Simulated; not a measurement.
Data:

```xyz
2
Lattice="0.1061 3.3507 3.3507 3.3507 0.1061 3.3507 3.3507 3.3507 0.1061" Properties=species:S:1:pos:R:3 pbc="T T T"
Cd     0.0191     0.0191     0.0191
Te     1.6828     1.6828     1.6828
```

Calculation: r2SCAN with spin-orbit coupling, rigid bands (plane waves, PAW). Condition of this run: uniaxial stress along [111] of -2 GPa (compression positive) (the target of the relaxation). Geometry: cell and atoms relaxed with r2SCAN, then loaded as said.

### Question
What conductivity effective mass do dilute holes have at 300 K, from the conductivity averaged over directions?

### Answer
0.34 mₑ. The stress makes the holes strongly anisotropic: they are heavier along [111] than across it.

### Question
What conductivity effective mass do dilute electrons have at 300 K, from the same average?

### Answer
0.092 mₑ.

### Question
And the band gap?

### Answer
0.74 eV at this level; semilocal functionals usually fall short of the measured gap.

Rigid bands, one relaxation time for all states, no polarons.
